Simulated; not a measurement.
We consider TlF (Pbcm, No. 57), described by BLYP (PAW).

Settings: plane-wave cutoff 520 eV, 8×6×6 k mesh (along the axes of the cell as run), Fermi–Dirac smearing 0.01 eV, scalar-relativistic PAW data made under PBE.

Cell (measured lattice):

```cif
data_F4Tl4
_chemical_formula_sum 'Tl4 F4'
_space_group_name_H-M_alt 'Pbcm'
_space_group_IT_number 57
_space_group_name_Hall '-P 2c 2b'
_cell_length_a 6.09556
_cell_length_b 5.48860
_cell_length_c 5.18300
_cell_angle_alpha 90.000
_cell_angle_beta 90.000
_cell_angle_gamma 90.000
loop_
_atom_site_label
_atom_site_type_symbol
_atom_site_symmetry_multiplicity
_atom_site_Wyckoff_symbol
_atom_site_fract_x
_atom_site_fract_y
_atom_site_fract_z
_atom_site_occupancy
Tl1 Tl 4 d 0.25500 0.00960 0.25000 1
F1 F 4 d 0.14070 0.56280 0.25000 1
```

Task: Estimate the band gap, smallest direct gap on the k points sampled and Γ–Γ gap that the calculation returns.

Result: 
band gap: 3.11 eV
smallest direct gap on the k points sampled: 3.18 eV
Γ–Γ gap: 4.45 eV

Note: cell and atoms aren't relaxed at this level (largest force component 0.25 eV/Å, pressure 4.4 GPa).

Spin–orbit coupling is not included; with these elements it can move the gap by several tenths of an eV or more.

Static lattice: no zero-point or thermal effects.
